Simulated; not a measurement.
Starting geometry of a relaxation of a model of amorphous Si₂₄O₄₇H, as a machine-learned potential (CHGNet) left it. It is a model cell: composition and starting density were chosen by hand, and all elements were melted together. Formal charges leave 3 electrons over.

```yaml
crystal:
  lattice:
    - [10.25996, 0.00000, 0.00000]
    - [0.00000, 10.25996, 0.00000]
    - [0.00000, 0.00000, 10.25996]
  atoms:
    - { symbol: Si, position: [0.42142, 0.30764, 0.11802] }
    - { symbol: Si, position: [0.65575, 0.94024, 0.13030] }
    - { symbol: Si, position: [0.97190, 0.60997, 0.46701] }
    - { symbol: Si, position: [0.31081, 0.23640, 0.37780] }
    - { symbol: Si, position: [0.16244, 0.49681, 0.29490] }
    - { symbol: Si, position: [0.95652, 0.36694, 0.11054] }
    - { symbol: Si, position: [0.24770, 0.97393, 0.48708] }
    - { symbol: Si, position: [0.30228, 0.50799, 0.71509] }
    - { symbol: Si, position: [0.84649, 0.99400, 0.70841] }
    - { symbol: Si, position: [0.23364, 0.26926, 0.88262] }
    - { symbol: Si, position: [0.59033, 0.88612, 0.83464] }
    - { symbol: Si, position: [0.83734, 0.55306, 0.68784] }
    - { symbol: Si, position: [0.97131, 0.90603, 0.43686] }
    - { symbol: Si, position: [0.75220, 0.46163, 0.94110] }
    - { symbol: Si, position: [0.76107, 0.27958, 0.72285] }
    - { symbol: Si, position: [0.51745, 0.34010, 0.56463] }
    - { symbol: Si, position: [0.40928, 0.59967, 0.18800] }
    - { symbol: Si, position: [0.74022, 0.75577, 0.32318] }
    - { symbol: Si, position: [0.71976, 0.51567, 0.45009] }
    - { symbol: Si, position: [0.90331, 0.08227, 0.18671] }
    - { symbol: Si, position: [0.50070, 0.62155, 0.91652] }
    - { symbol: Si, position: [0.49044, 0.84554, 0.34263] }
    - { symbol: Si, position: [0.30596, 0.00742, 0.78984] }
    - { symbol: Si, position: [0.05755, 0.03611, 0.92676] }
    - { symbol: O, position: [0.09190, 0.19299, 0.90499] }
    - { symbol: O, position: [0.21515, 0.38653, 0.77755] }
    - { symbol: O, position: [0.92547, 0.23770, 0.20245] }
    - { symbol: O, position: [0.21738, 0.11349, 0.41643] }
    - { symbol: O, position: [0.46502, 0.44938, 0.18272] }
    - { symbol: O, position: [0.99773, 0.01868, 0.07400] }
    - { symbol: O, position: [0.29449, 0.32413, 0.01945] }
    - { symbol: O, position: [0.03542, 0.45944, 0.21237] }
    - { symbol: O, position: [0.74666, 0.81230, 0.17630] }
    - { symbol: O, position: [0.83625, 0.14877, 0.68353] }
    - { symbol: O, position: [0.82455, 0.56941, 0.84459] }
    - { symbol: O, position: [0.33208, 0.16203, 0.81697] }
    - { symbol: O, position: [0.70288, 0.93197, 0.73246] }
    - { symbol: O, position: [0.44517, 0.93521, 0.79766] }
    - { symbol: O, position: [0.61049, 0.26976, 0.67275] }
    - { symbol: O, position: [0.42164, 0.23797, 0.49217] }
    - { symbol: O, position: [0.53948, 0.23118, 0.04743] }
    - { symbol: O, position: [0.90432, 0.93101, 0.57501] }
    - { symbol: O, position: [0.36905, 0.57986, 0.84207] }
    - { symbol: O, position: [0.93668, 0.00705, 0.32404] }
    - { symbol: O, position: [0.74748, 0.06450, 0.16360] }
    - { symbol: O, position: [0.82090, 0.45281, 0.08320] }
    - { symbol: O, position: [0.96432, 0.63082, 0.62477] }
    - { symbol: O, position: [0.19531, 0.95852, 0.89652] }
    - { symbol: O, position: [0.84910, 0.39595, 0.66058] }
    - { symbol: O, position: [0.12544, 0.87748, 0.44682] }
    - { symbol: O, position: [0.63182, 0.94018, 0.97634] }
    - { symbol: O, position: [0.11622, 0.59779, 0.41189] }
    - { symbol: O, position: [0.71399, 0.59634, 0.59146] }
    - { symbol: O, position: [0.37737, 0.21163, 0.23710] }
    - { symbol: O, position: [0.44563, 0.69596, 0.31038] }
    - { symbol: O, position: [0.61764, 0.39700, 0.45257] }
    - { symbol: O, position: [0.63798, 0.83911, 0.41296] }
    - { symbol: O, position: [0.51784, 0.93234, 0.21070] }
    - { symbol: O, position: [0.25232, 0.58083, 0.19639] }
    - { symbol: O, position: [0.24673, 0.98670, 0.64412] }
    - { symbol: O, position: [0.45554, 0.67849, 0.05808] }
    - { symbol: O, position: [0.75791, 0.31220, 0.87951] }
    - { symbol: O, position: [0.69231, 0.60670, 0.32292] }
    - { symbol: O, position: [0.38527, 0.91335, 0.43757] }
    - { symbol: O, position: [0.43052, 0.45089, 0.63525] }
    - { symbol: O, position: [0.22931, 0.37329, 0.36976] }
    - { symbol: O, position: [0.87766, 0.49010, 0.42519] }
    - { symbol: O, position: [0.89868, 0.75435, 0.39356] }
    - { symbol: O, position: [0.94812, 0.97463, 0.82820] }
    - { symbol: O, position: [0.59798, 0.49747, 0.94227] }
    - { symbol: O, position: [0.58535, 0.72824, 0.83616] }
    - { symbol: H, position: [0.58162, 0.27099, 0.97230] }
```

All values below come from PBE, scalar-relativistic without spin-orbit coupling (plane waves to 420 eV, PAW). Sampling: the zone centre alone; Fermi-Dirac width 0.02 eV; collinear spin, started from a total moment of 1 μB (at the end a net moment of 1.0 μB). The cell is held.

Bonds are counted up to Si-Si 2.60 Å, Si-O 1.98 Å, Si-H 1.70 Å, O-O 1.58 Å, O-H 1.16 Å, H-H 0.90 Å. Two cations that share two anions don't count as bonded, nor two that share one unless they lie closer than Si-Si 2.38 Å.

Q: What does the relaxation do?

A: The energy falls by 7 meV/atom in 20 steps, and the largest force component goes from 1.18 to 0.015 eV/Å. The run converged. Stress components of up to 1.4 GPa stay. Mean coordination at one set of cut-offs (metal atoms count anions alone where O, N, F or Cl are present): Si 3.92 to 3.92, O 2.02 to 2.02, H 1.00 to 1.00. A later run seeded with moments kept them.

Q: How do the atoms move (Å, apart from the cell's own change and a common shift)?

A: 
| atom | dx | dy | dz |
|---|---|---|---|
| O37 | 0.25 | -0.27 | 0.11 |
| O39 | 0.04 | -0.30 | -0.23 |
| O45 | 0.23 | -0.04 | -0.29 |
| O34 | 0.04 | -0.09 | 0.34 |
| O62 | -0.33 | -0.05 | -0.02 |
| O38 | 0.22 | 0.10 | -0.21 |
| O30 | 0.30 | -0.07 | 0.04 |
| O69 | 0.24 | -0.13 | 0.06 |
| O48 | 0.28 | -0.02 | -0.01 |
| Si24 | 0.26 | -0.07 | 0.01 |
| O65 | 0.16 | -0.10 | 0.18 |
| O58 | 0.15 | 0.19 | 0.03 |
| Si8 | -0.08 | 0.06 | -0.22 |
| Si9 | 0.17 | -0.09 | 0.14 |
| O41 | 0.04 | 0.04 | 0.22 |
| H72 | 0.02 | -0.19 | 0.13 |
| Si14 | -0.21 | -0.07 | 0.03 |
| O27 | 0.20 | -0.05 | -0.08 |
| Si23 | 0.19 | 0.06 | -0.06 |
| Si20 | 0.19 | -0.05 | -0.08 |
| O46 | -0.15 | -0.14 | 0.00 |
| O54 | -0.18 | 0.09 | -0.04 |
| O59 | -0.08 | 0.16 | 0.08 |
| O55 | 0.01 | 0.17 | -0.10 |
| O42 | 0.13 | 0.14 | 0.03 |
| O70 | -0.16 | 0.02 | 0.10 |
| Si21 | -0.18 | -0.02 | -0.05 |
| O35 | -0.14 | -0.11 | 0.05 |
| O32 | -0.09 | 0.14 | -0.06 |
| O25 | 0.16 | -0.07 | -0.02 |
| O36 | 0.16 | 0.05 | -0.03 |
| O64 | 0.01 | 0.16 | -0.08 |
| O61 | -0.15 | 0.06 | -0.06 |
| O66 | -0.16 | 0.06 | -0.03 |
| O43 | -0.16 | 0.02 | -0.06 |
| O29 | -0.13 | 0.10 | 0.05 |
| O31 | 0.08 | 0.09 | -0.11 |
| Si15 | -0.10 | -0.13 | 0.03 |
| O47 | -0.10 | -0.07 | 0.10 |
| Si12 | -0.10 | -0.11 | 0.05 |
| Si4 | -0.13 | 0.09 | -0.02 |
| O49 | -0.10 | -0.11 | 0.04 |
| Si22 | 0.03 | 0.15 | -0.04 |
| Si17 | -0.09 | 0.12 | -0.02 |
| Si5 | -0.11 | 0.10 | 0.00 |
| Si10 | 0.08 | 0.04 | -0.10 |
| Si11 | 0.08 | -0.10 | -0.04 |
| O71 | -0.10 | -0.07 | -0.05 |
| O68 | -0.04 | 0.04 | 0.12 |
| O40 | -0.11 | 0.06 | -0.06 |
| O52 | -0.12 | 0.06 | 0.02 |
| O51 | -0.04 | -0.13 | 0.00 |
| Si3 | -0.07 | -0.01 | 0.10 |
| O28 | -0.11 | 0.06 | -0.01 |
| O26 | -0.04 | -0.02 | -0.11 |
| O53 | -0.08 | -0.08 | 0.05 |
| Si2 | 0.11 | 0.02 | -0.04 |
| O60 | 0.07 | 0.07 | -0.02 |
| Si1 | -0.04 | 0.09 | 0.01 |
| O63 | -0.04 | 0.04 | 0.07 |
| Si19 | -0.08 | -0.04 | 0.03 |
| Si7 | 0.00 | 0.08 | -0.02 |
| Si18 | -0.01 | 0.03 | 0.08 |
| O33 | 0.03 | 0.01 | 0.07 |
| O56 | -0.05 | -0.04 | -0.04 |
| O67 | -0.06 | 0.00 | 0.04 |
| O57 | -0.01 | 0.06 | 0.03 |
| Si16 | -0.02 | -0.07 | 0.00 |
| O44 | -0.04 | -0.03 | -0.03 |
| Si6 | -0.04 | 0.04 | 0.00 |
| O50 | 0.03 | 0.04 | -0.02 |
| Si13 | 0.03 | 0.04 | 0.02 |
